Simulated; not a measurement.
**Alloy series in Be**

The reference is Be in the hcp (Mg type) structure (space group P6_3/mmc, No. 194; a = 2.264 Å, c = 3.564 Å).

The other end (x = 1) is Li in the hcp (Mg type) structure (space group P6_3/mmc, No. 194; a model cell): 21.00 Å³/atom, gap zero; this end may not be an ambient phase.

Li replaces a fraction x of Be; each row is one arrangement (x, atoms in the cell, starting space group or random), fully relaxed.

Computed with r2SCAN, scalar-relativistic without spin-orbit coupling.

Notes on the quantities. mixing energy: to 0.01 eV only: unlike meshes or grids; deviation of the volume from the linear: Vegard-type) interpolation.

```json
[
 {"variant": "base", "density": "1.89 g/cm³", "mixing energy": "–", "deviation of the volume from the linear": "–"},
 {"variant": "x(Li) = 0.25, 8 atoms, P2_1/m", "density": "1.53 g/cm³", "mixing energy": "+0.14 eV/atom", "deviation of the volume from the linear": "-17.5 %"},
 {"variant": "x(Li) = 0.375, 8 atoms, P3m1", "density": "1.35 g/cm³", "mixing energy": "+0.21 eV/atom", "deviation of the volume from the linear": "-20.9 %"},
 {"variant": "x(Li) = 0.375, 8 atoms, Amm2", "density": "1.34 g/cm³", "mixing energy": "+0.26 eV/atom", "deviation of the volume from the linear": "-20.4 %"},
 {"variant": "x(Li) = 0.667, 6 atoms, Cmcm", "density": "0.92 g/cm³", "mixing energy": "+0.21 eV/atom", "deviation of the volume from the linear": "-17.5 %"}
]
```

These are small ordered cells, not random alloys; other orderings at the same x differ. Stability against distortions was not tested. This is not the structure that Li has at room temperature and ambient pressure.
